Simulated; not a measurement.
# BaF₂ (Pnma, No. 62, 12 atoms in the cell; start mp-555585; a measured phase of this formula has another space group)

Level of theory: dielectric-dependent PBEsol hybrid (PAW).

Numerical settings: plane-wave cutoff 460 eV, 4×6×4 k mesh (along the axes of the cell as run), Fermi–Dirac smearing 0.01 eV, scalar-relativistic PAW data made under PBE.

Cell (relaxed with PBEsol):

```cif
data_Ba4F8
_chemical_formula_sum 'Ba4 F8'
_space_group_name_H-M_alt 'P 1'
_space_group_IT_number 1
_cell_length_a 6.64430
_cell_length_b 4.01257
_cell_length_c 7.85785
_cell_angle_alpha 90.000
_cell_angle_beta 90.000
_cell_angle_gamma 90.000
loop_
_space_group_symop_operation_xyz
  'x, y, z'
loop_
_atom_site_label
_atom_site_type_symbol
_atom_site_fract_x
_atom_site_fract_y
_atom_site_fract_z
_atom_site_occupancy
Ba1 Ba 0.24981 0.75000 0.11449 1
Ba2 Ba 0.75019 0.25000 0.88551 1
Ba3 Ba 0.25019 0.25000 0.61449 1
Ba4 Ba 0.74981 0.75000 0.38551 1
F1 F 0.02780 0.25000 0.33298 1
F2 F 0.97220 0.75000 0.66702 1
F3 F 0.47220 0.75000 0.83298 1
F4 F 0.52780 0.25000 0.16702 1
F5 F 0.64120 0.25000 0.57031 1
F6 F 0.35880 0.75000 0.42969 1
F7 F 0.85880 0.75000 0.07031 1
F8 F 0.14120 0.25000 0.92969 1
```

- band gap: 11.36 eV (on the SCF k mesh)

Note: cell and atoms aren't relaxed at this level (pressure -0.7 GPa).

Spin–orbit coupling is not included.

Computed values are for the static lattice.

A start named mp-… is a Materials Project structure, which need not be a measured phase.
